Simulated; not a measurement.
We consider SiS2 (Ibam, No. 72), described by PBE0 (PAW).

Run with plane-wave cutoff 460 eV, 6×6×6 k mesh, Fermi–Dirac smearing 0.01 eV, scalar-relativistic PAW data made under PBE.

Computed at the level's own relaxed cell.

Problem. What does this level give for the band gap, smallest direct gap on the k points sampled and Γ–Γ gap?

Solution. 
* **band gap**: 5.01 eV (indirect)
* **smallest direct gap on the k points sampled**: 5.42 eV
* **Γ–Γ gap**: 6.02 eV

Note: the volume lies 28 % above that of the published cell; the cell has widely spaced layers and the level no dispersion term, so their spacing and the moduli can rest on weak binding.

Cost on a shared machine: roughly 2.6 core-hours.

The program is a quantum-chemistry and plane-wave code.
